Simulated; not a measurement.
Functionals compared on monolayer 1T PtSe2, in the program (plane waves, PAW). The structure was relaxed with PBE; the other rows are single points on it. Cutoff 420 eV (500 eV for r2SCAN).

Slab: 3 atoms; k 12x12x1, smearing 0.025 eV, dipole-corrected; all atoms relaxed; held to the start's symmetry, so lower structures may exist; no spin, no spin-orbit, no U. These notes are the PBE run's.

| functional | gap of the slab on its k-mesh (eV) | highest filled level below the top vacuum level (eV) | rough cost of the single point |
|---|---|---|---|
| PBE | 1.41 | 5.73 | – |
| LDA | 1.33 | 5.96 | about 16 core-seconds (a rough figure) |
| PBEsol | 1.38 | 5.77 | about 17 core-seconds (a rough figure) |
| r2SCAN | 1.62 | 6.04 | very roughly 29 core-seconds |

The program is a first-principles code.
